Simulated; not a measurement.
# By hand: energy of one form of TiC2 over another

Subject: the energy of one form of TiC2 over another. The value is E(A) − E(B), in meV per atom.

A: TiC2 (P-3m1), 3 atoms in the cell; this is a structure built by hand that this text hasn't matched to a measured one; spin state with PBE: run without spin.
```yaml
crystal:
  lattice:
    - [2.61304, 0.00000, 0.00000]
    - [-1.30652, 2.26296, 0.00000]
    - [0.00000, 0.00000, 4.21358]
  atoms:
    - { symbol: Ti, position: [0.00000, 0.00000, 0.00000] }
    - { symbol: C, position: [0.33333, 0.66667, 0.55040] }
    - { symbol: C, position: [0.66667, 0.33333, 0.44960] }
```

B: TiC2 (P6/mmm), 3 atoms in the cell; this is a structure built by hand that this text hasn't matched to a measured one; spin state with PBE: run without spin.
```
CELL_PARAMETERS angstrom
      2.67068     0.00000     0.00000
     -1.33534     2.31288     0.00000
      0.00000     0.00000     3.86091
ATOMIC_POSITIONS crystal
  Ti 0.00000 0.00000 0.00000
  C  0.33333 0.66667 0.50000
  C  0.66667 0.33333 0.50000
```

Setting: static, neutral cells (PAW) whose structures rest at the PBE level. The program runs with its default PAW set. Other levels take these structures. The lattices are those relaxed with PBE, so at other levels the solids can be strained, which adds to the spread. A dispersion term (D3(BJ), or D4 for r2SCAN) was computed beside these levels and is taken off wherever the name lacks it. No phonons were computed, so the higher form may be unstable once its symmetry is let go.

Total energies of the cells in eV, at zero smearing width. They compare only within one column; the weights balance every element.

```json
[
 {"cell": "A: TiC2 (P-3m1)", "atoms": "3", "weight": "+1", "r2SCAN": "-3006.42035", "r2SCAN+D4": "-3006.69810"},
 {"cell": "B: TiC2 (P6/mmm)", "atoms": "3", "weight": "−1", "r2SCAN": "-3006.12986", "r2SCAN+D4": "-3006.42309"}
]
```

r2SCAN: (-3006.42035) − (-3006.12986) = -0.290 eV; dividing by 3 atoms gives -97 meV/atom.

r2SCAN+D4: (-3006.69810) − (-3006.42309) = -0.275 eV; dividing by 3 atoms gives -92 meV/atom.

What follows from the r2SCAN value: Against the thermal energy at 300 K, k_BT = 25.9 meV, the difference of 96.8 meV per atom is 3.7 k_BT. To turn the order at 1000 K, where k_BT = 86.2 meV, the higher one would need 1.1 k_B per atom more entropy.
